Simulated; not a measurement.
A structure of GaN-ML on TaS2 (TaS2 trigonal-prismatic (1H); facing Ga atop S, held by symmetry; GaN-ML a predicted or substrate-bound sheet, here free; layers strained to one cell) off equilibrium:

```
CELL_PARAMETERS angstrom
      3.31285     0.00000     0.00000
     -1.65642     2.86901     0.00000
      0.00000     0.00000    24.49000
ATOMIC_POSITIONS crystal
  S  0.66667 0.33333 0.36750
  Ta 0.33333 0.66667 0.43160
  S  0.66667 0.33333 0.49571
  Ga 0.66667 0.33333 0.63250
  N  0.33333 0.66667 0.63250
```

Level of theory: PBE (plane waves to 420 eV, PAW). Scalar-relativistic, without spin–orbit coupling; the runs are not spin-polarised. Its k-point mesh 15×15×1, Fermi–Dirac width 0.05 eV. A dipole correction is on.

**Question.** What forces act on the atoms (eV/Å, in the order given)?

**Answer.** 
| atom | Fx | Fy | Fz |
|---|---|---|---|
| S1 | 0.000 | 0.000 | 0.007 |
| Ta2 | 0.000 | 0.000 | -0.026 |
| S3 | 0.000 | 0.000 | 0.018 |
| Ga4 | 0.000 | 0.000 | -0.165 |
| N5 | 0.000 | 0.000 | 0.165 |
